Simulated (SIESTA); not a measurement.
A self-consistent single point of CaPdF6 (R-3, 8 atoms in the cell) with SIESTA

Method: GGA PBEsol, numerical atomic orbitals DZP, PseudoDojo PBEsol standard norm-conserving potentials (rewritten from UPF to PSML) (SIESTA).

This input was run:

```
# files in the folder: Ca.psml Pd.psml F.psml (PseudoDojo PBEsol standard)
SystemName  CaPdF6
SystemLabel CaPdF6

NumberOfAtoms                8
NumberOfSpecies              3
%block ChemicalSpeciesLabel
  1 20 Ca
  2 46 Pd
  3 9 F
%endblock ChemicalSpeciesLabel
LatticeConstant              1.0 Ang
%block LatticeVectors
     2.570505000    1.484082000    4.891793000
    -2.570505000    1.484082000    4.891793000
     0.000000000   -2.968164000    4.891793000
%endblock LatticeVectors
AtomicCoordinatesFormat      Ang
%block AtomicCoordinatesAndAtomicSpecies
     0.000000000    0.000000000    7.337689500  1
     0.000000000    0.000000000    0.000000000  2
     0.824317255   -1.655023017    6.017086386  3
    -0.824317255    1.655023017    8.658292614  3
     1.021133111    1.541391311    6.017086386  3
    -1.021133111   -1.541391311    8.658292614  3
    -1.845450366    0.113631706    6.017086386  3
     1.845450366   -0.113631706    8.658292614  3
%endblock AtomicCoordinatesAndAtomicSpecies

XC.functional                GGA
XC.authors                   PBEsol
PAO.BasisSize                DZP
PAO.EnergyShift              0.01 Ry
MeshCutoff                   400 Ry
%block kgrid.MonkhorstPack
    4   0   0  0.0
    0   4   0  0.0
    0   0   4  0.0
%endblock kgrid.MonkhorstPack
OccupationFunction           FD
ElectronicTemperature        0.05 eV

MaxSCFIterations             150
SCF.Mixer.Method             Pulay
SCF.Mixer.Weight             0.25
SCF.Mixer.History            8
SCF.DM.Tolerance             1.0E-04
Diag.ParallelOverK           true
WriteForces                  true
```

Output, abridged:

```
reinit: Reading from file input.fdf

reinit: System Name: CaPdF6
reinit: System Label: CaPdF6

coor:   Atomic-coordinates input format  =     Cartesian coordinates
coor:                                          (in Angstroms)

siesta: Atomic coordinates (Bohr) and species
siesta:      0.00000   0.00000  13.86622  1        1
siesta:      0.00000   0.00000   0.00000  2        2
siesta:      1.55773  -3.12754  11.37065  3        3
siesta:     -1.55773   3.12754  16.36180  3        4
siesta:      1.92966   2.91281  11.37065  3        5
siesta:     -1.92966  -2.91281  16.36180  3        6
siesta:     -3.48740   0.21473  11.37065  3        7
siesta:      3.48740  -0.21473  16.36180  3        8

siesta: System type = bulk

initatomlists: Number of atoms, orbitals, and projectors:      8   106   114

siesta: ******************** Simulation parameters ****************************
redata: Spin configuration                          = none
redata: Time-Reversal Symmetry                      = T
redata: Number of Atomic Species                    =        3
redata: Mesh Cutoff                                 =   400.0000 Ry
redata: Net charge of the system                    =     0.0000 |e|
redata: Min. number of SCF Iter                     =        0
redata: Max. number of SCF Iter                     =      150
redata: SCF convergence failure will abort job
redata: SCF mix quantity                            = Hamiltonian
redata: Mix DM or H after convergence               =   F
redata: Recompute H after scf cycle                 =   F
redata: Mix DM in first SCF step                    =   T
redata: No kicks to SCF
redata: DM Mixing Weight for Kicks                  =     0.5000
redata: Require Harris convergence for SCF          =   F
redata: Harris energy tolerance for SCF             =     0.000100 eV
redata: Require DM convergence for SCF              =   T
   [... lines left out ...]
diag: Parallel distribution                         =     1 x     1
diag: Used triangular part                          = Lower
diag: Absolute tolerance                            =  0.100E-15
diag: Orthogonalization factor                      =  0.100E-05
diag: Memory factor                                 =  1.0000

superc: Internal auxiliary supercell:     5 x     5 x     5  =     125
superc: Number of atoms, orbitals, and projectors:   1000  13250  14250

                        Single-point calculation

superc: Internal auxiliary supercell:     5 x     5 x     5  =     125
superc: Number of atoms, orbitals, and projectors:   1000  13250  14250

outcell: Unit cell vectors (Ang):
        2.570505    1.484082    4.891793
       -2.570505    1.484082    4.891793
        0.000000   -2.968164    4.891793

outcell: Cell vector modules (Ang)   :    5.721856    5.721856    5.721856
outcell: Cell angles (23,13,12) (deg):     53.3903     53.3903     53.3903
outcell: Cell volume (Ang**3)        :    111.9685
new_DM -- step:     1
Initializing Density Matrix...

Attempting to read DM from file... Failed...
DM filled with atomic data:

InitMesh: MESH = 60 x 60 x 60 = 216000
InitMesh: Mesh cutoff (required, used) =   400.000   415.785 Ry

stepf: Fermi-Dirac step function
        iscf     Eharris(eV)        E_KS(eV)     FreeEng(eV)     dDmax    Ef(eV) dHmax(eV)
   scf:    1    -8691.764695    -8716.324428    -8716.324428  1.628631 -4.058043 21.006562
   scf:    2    -8731.352363    -8728.171675    -8728.171675  0.527161 -6.520891  2.058998
   scf:    3    -8728.285873    -8728.232333    -8728.232333  0.015985 -6.665449  1.448059
   scf:    4    -8728.301675    -8728.270381    -8728.270381  0.023605 -6.748626  0.414674
   scf:    5    -8728.275640    -8728.273648    -8728.273648  0.009433 -6.740508  0.130026
   scf:    6    -8728.267848    -8728.272301    -8728.272301  0.006985 -6.706612  0.260630
   scf:    7    -8728.271898    -8728.273688    -8728.273688  0.007319 -6.739304  0.131573
   scf:    8    -8728.274291    -8728.274139    -8728.274139  0.002270 -6.728519  0.010998
   scf:    9    -8728.274107    -8728.274132    -8728.274132  0.000585 -6.723678  0.019238
   scf:   10    -8728.274144    -8728.274142    -8728.274142  0.000368 -6.726155  0.000136
   scf:   11    -8728.274142    -8728.274142    -8728.274142  0.000005 -6.726188  0.000083
SCF Convergence by DM+H criterion
max |DM_out - DM_in|         :     0.0000054761
max |H_out - H_in|      (eV) :     0.0000825739
SCF cycle converged after 11 iterations

Using DM_out to compute the final energy and forces

siesta: E_KS(eV) =            -8728.2741

siesta: E_KS - E_eggbox =     -8728.2741

siesta: Atomic forces (eV/Ang):
     1    0.000000   -0.000000   -0.000000
     2    0.000000   -0.000000   -0.000000
     3    0.272176   -0.066371   -0.011971
     4   -0.272176    0.066371    0.011971
     5   -0.078612    0.268897   -0.011969
     6    0.078612   -0.268897    0.011969
     7   -0.193567   -0.202525   -0.011971
     8    0.193567    0.202525    0.011971
   Tot    0.000000   -0.000000   -0.000000
   Max    0.272176
   Res    0.140204    sqrt( Sum f_i^2 / 3N )
   Max    0.272176    constrained

Stress tensor Voigt[x,y,z,yz,xz,xy] (kbar):       14.03       14.03        3.23        0.00        0.00        0.00
(Free)E + p*V (eV/cell)    -8729.0032
Target enthalpy (eV/cell)    -8728.2741

siesta: Program's energy decomposition (eV):
siesta: Ebs     =     -1580.951683
siesta: Eions   =     13159.795012
siesta: Ena     =      2110.229260
siesta: Ekin    =      4223.818033
siesta: Enl     =      -309.729773
siesta: Eso     =         0.000000
siesta: Edftu   =         0.000000
siesta: DEna    =        40.914679
siesta: DUscf   =         3.160355
siesta: DUext   =         0.000000
siesta: Ex      =     -1530.690849
siesta: Ec      =      -106.180834
siesta: Exc     =     -1636.871683
siesta: Eharris =     -8728.274142
siesta: Etot    =     -8728.274142
siesta: FreeEng =     -8728.274142

siesta: Atomic forces (eV/Ang):
siesta:      1    0.000000   -0.000000   -0.000000
siesta:      2    0.000000   -0.000000   -0.000000
siesta:      3    0.272176   -0.066371   -0.011971
siesta:      4   -0.272176    0.066371    0.011971
siesta:      5   -0.078612    0.268897   -0.011969
siesta:      6    0.078612   -0.268897    0.011969
siesta:      7   -0.193567   -0.202525   -0.011971
siesta:      8    0.193567    0.202525    0.011971
siesta: ----------------------------------------
siesta:    Tot    0.000000   -0.000000   -0.000000

siesta: Stress tensor (static) (eV/Ang**3):
siesta:     0.008759   -0.000000    0.000000
siesta:     0.000000    0.008759    0.000000
siesta:     0.000000    0.000000    0.002018

siesta: Cell volume =        111.968452 Ang**3

siesta: Pressure (static):
siesta:                Solid            Molecule  Units
siesta:          -0.00007092         -0.00013901  Ry/Bohr**3
siesta:          -0.00651163         -0.01276360  eV/Ang**3
siesta:         -10.43278272        -20.44954215  kBar
```

The run converged in 11 iterations.

The starting cell comes from a database of computed structures (which also holds hypothetical and non-ambient phases and stackings), without a prior relaxation at this level. Values carry the incompleteness of an atom-centred basis.
